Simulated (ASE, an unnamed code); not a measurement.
A thermal frame of HfB2 (AlB2 type), cell Hf36B72, begun in the crystal structure [in the CHGNet run: it stayed crystalline; mean temperature 306 K (target 300 K); density 11.00 g/cm³], from MD with the machine-learned potential CHGNet 0.3.0 in ASE at 300 K. Calculation: PBE (plane waves, PAW; the unnamed code).

```json
{
 "plane_wave_cutoff": "420 eV",
 "k-points": "one point, (1/4, 1/4, 1/4)",
 "Fermi-Dirac width": "0.086 eV",
 "spin": "not polarised; no spin-orbit coupling"
}
```

A check of the k-sampling: on the last frame of the same run a denser mesh moved the PBE forces by 0.064 eV/Å rms, the static pressure by 0.02 GPa and the free energy by 1 meV/atom. CHGNet's forces on these frames are only 0.47 times the DFT ones, so the atoms are displaced more than DFT's own dynamics would at this temperature.

```
CELL_PARAMETERS angstrom
      9.47748     0.00000     0.00000
      0.00000    10.94576     0.00000
      0.00000     0.00000    10.48745
ATOMIC_POSITIONS crystal
  Hf 0.00126 0.01191 0.99615
  B  0.17342 0.09183 0.15210
  B  0.00927 0.17867 0.16028
  Hf 0.17306 0.25336 0.99309
  B  0.01230 0.34936 0.16941
  B  0.16960 0.43494 0.16694
  Hf 0.00400 0.01124 0.33051
  B  0.17232 0.09216 0.50253
  B  0.00212 0.16873 0.48960
  Hf 0.18472 0.25284 0.33533
  B  0.00418 0.34369 0.50244
  B  0.17153 0.43452 0.49807
  Hf 0.00896 0.01126 0.67012
  B  0.17523 0.09307 0.82790
  B  0.00948 0.17977 0.83984
  Hf 0.16743 0.25261 0.66248
  B  0.00498 0.34602 0.83027
  B  0.17863 0.42635 0.83688
  Hf 0.01922 0.51243 0.98999
  B  0.16529 0.59963 0.16613
  B  0.00148 0.68217 0.16723
  Hf 0.17549 0.76167 0.99670
  B  0.01601 0.84663 0.16008
  B  0.17106 0.92985 0.16017
  Hf 0.00215 0.50253 0.33794
  B  0.16036 0.60368 0.50363
  B  0.97746 0.68029 0.51079
  Hf 0.16166 0.76604 0.33952
  B  0.99887 0.84875 0.50053
  B  0.17039 0.92724 0.48351
  Hf 0.00385 0.50249 0.65872
  B  0.17855 0.59127 0.83011
  B  0.00980 0.67025 0.82631
  Hf 0.17994 0.76792 0.66916
  B  0.00701 0.83846 0.82911
  B  0.16930 0.92246 0.82624
  Hf 0.33052 0.99534 0.99206
  B  0.50582 0.08473 0.16206
  B  0.33663 0.17689 0.17544
  Hf 0.51091 0.26648 0.99792
  B  0.34002 0.33956 0.17194
  B  0.51575 0.42377 0.16830
  Hf 0.33963 0.01097 0.33572
  B  0.50304 0.08449 0.49382
  B  0.32959 0.17748 0.50389
  Hf 0.50972 0.25584 0.34328
  B  0.33642 0.33838 0.50757
  B  0.50322 0.41941 0.50388
  Hf 0.32620 0.01067 0.66006
  B  0.50955 0.09160 0.83567
  B  0.33848 0.18144 0.82515
  Hf 0.52105 0.26099 0.67994
  B  0.34290 0.34541 0.83568
  B  0.49450 0.43079 0.83912
  Hf 0.34101 0.51681 0.01052
  B  0.50698 0.59763 0.16778
  B  0.35620 0.69005 0.15714
  Hf 0.50845 0.76539 0.99625
  B  0.34355 0.84950 0.16029
  B  0.50099 0.92865 0.16850
  Hf 0.33150 0.51312 0.32831
  B  0.51220 0.58427 0.50192
  B  0.33672 0.67830 0.49796
  Hf 0.49730 0.75493 0.33923
  B  0.34414 0.85084 0.49244
  B  0.50671 0.92641 0.49666
  Hf 0.33697 0.52629 0.66815
  B  0.50650 0.59710 0.83423
  B  0.33769 0.67896 0.82916
  Hf 0.50517 0.77161 0.66538
  B  0.34593 0.85206 0.83243
  B  0.49731 0.92694 0.84011
  Hf 0.67023 0.00332 0.00145
  B  0.85085 0.09792 0.17124
  B  0.68504 0.17893 0.16538
  Hf 0.83734 0.25977 0.99700
  B  0.67343 0.34235 0.16595
  B  0.84810 0.43046 0.17375
  Hf 0.68012 0.99793 0.33017
  B  0.83210 0.09804 0.49788
  B  0.66612 0.17013 0.50348
  Hf 0.84713 0.27039 0.33192
  B  0.66944 0.33546 0.49857
  B  0.83223 0.41731 0.49897
  Hf 0.68422 0.01709 0.66906
  B  0.84716 0.09097 0.83957
  B  0.68635 0.17092 0.83933
  Hf 0.84428 0.25847 0.66341
  B  0.67667 0.33667 0.84728
  B  0.84033 0.43098 0.83690
  Hf 0.66660 0.51773 0.01104
  B  0.84473 0.59040 0.17499
  B  0.66675 0.68558 0.16700
  Hf 0.84762 0.75098 0.99024
  B  0.67019 0.83960 0.15848
  B  0.83841 0.93343 0.15500
  Hf 0.66774 0.50229 0.33626
  B  0.82838 0.58993 0.49999
  B  0.67829 0.67026 0.50117
  Hf 0.83720 0.75805 0.33241
  B  0.66648 0.83554 0.50063
  B  0.83413 0.92672 0.49946
  Hf 0.67021 0.50067 0.67038
  B  0.84263 0.58813 0.82739
  B  0.67374 0.68111 0.83848
  Hf 0.82964 0.75801 0.66747
  B  0.67069 0.84813 0.83372
  B  0.84807 0.92544 0.82626
```

Problem. Give the forces on atoms 2, 7, 8, 20, 23, 28, 32, 38, 43, 53, 54, 82, 89, 92, 93, 108 (eV/Å), the static pressure (no kinetic part).

Solution. 
```json
[
 {"atom": "B2", "Fx Fy Fz": "-0.189 0.411 1.471"},
 {"atom": "Hf7", "Fx Fy Fz": "0.099 -0.114 -0.263"},
 {"atom": "B8", "Fx Fy Fz": "-0.928 -0.154 -0.889"},
 {"atom": "B20", "Fx Fy Fz": "0.692 -0.135 0.229"},
 {"atom": "B23", "Fx Fy Fz": "-1.978 -0.368 0.353"},
 {"atom": "Hf28", "Fx Fy Fz": "1.172 -1.297 -1.494"},
 {"atom": "B32", "Fx Fy Fz": "-0.636 0.501 0.094"},
 {"atom": "B38", "Fx Fy Fz": "0.022 1.759 0.511"},
 {"atom": "Hf43", "Fx Fy Fz": "-0.148 -0.191 -1.170"},
 {"atom": "B53", "Fx Fy Fz": "-1.014 -0.123 -0.233"},
 {"atom": "B54", "Fx Fy Fz": "1.860 0.057 -0.252"},
 {"atom": "Hf82", "Fx Fy Fz": "-1.049 -2.817 -0.040"},
 {"atom": "B89", "Fx Fy Fz": "-0.065 1.471 -1.365"},
 {"atom": "B92", "Fx Fy Fz": "-0.809 0.919 -0.945"},
 {"atom": "B93", "Fx Fy Fz": "1.019 -1.881 0.131"},
 {"atom": "B108", "Fx Fy Fz": "-0.973 -0.075 0.742"}
]
```
* **static pressure (no kinetic part)**: 0.16 GPa
